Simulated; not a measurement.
Base system: LaAs in the rock salt structure (space group Fm-3m, No. 225; a = 6.2010 Å; a model cell).

The values are results of DFT with r2SCAN, PAW potentials and a 500 eV plane-wave cutoff, spin-orbit coupling left out, not measurements.

Before the change:

| Quantity | Result |
|---|---|
| Lattice parameter a | 6.201 Å |
| Band gap | 0.08 eV |

It is then changed as follows: cell and atoms relaxed at a pressure of 60 GPa.

### Question
What does the calculation give for the lattice parameter a and band gap after the change?

### Answer
The lattice parameter a shrinks by 0.774 Å to 5.427 Å; the band gap goes from 0.08 eV to zero.

Load acts through the strain it causes; cell and atoms are relaxed under it. Stability against distortions was not tested. Competing high-pressure phases were not computed. All final runs are without spin polarisation. The zero or small gap of LaAs can change with the level of theory.
